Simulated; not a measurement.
A (4,0) GaN nanotube has 16 atoms in a period of 5.384 Å, a mean diameter of 4.42 Å, and lies 257 meV/atom over the flat sheet relaxed at the same level.

Level of theory: PBE (plane waves to 420 eV, PAW). Mesh 1×1×6. No spin polarisation. One-dimensional cell, images about 11 Å apart. A hypothetical model, rolled from the flat sheet. Its atoms and the length of its period are relaxed, but it keeps the symmetry and the number of atoms in a period of its start, so it need not be a minimum against all distortions.

**Question.** Which bending rigidity of the sheet does this imply in the thin-plate picture?

**Answer.** A plate bent to radius R stores D/(2R²) an area. The area an atom is π × 4.42 × 5.384/16 = 4.67 Å², so the stored energy is 0.257/4.67 = 0.0550 eV/Å². With R = 2.210 Å, D = 2R² × 0.0550 = 0.54 eV. At this curvature the harmonic plate is a rough guide.
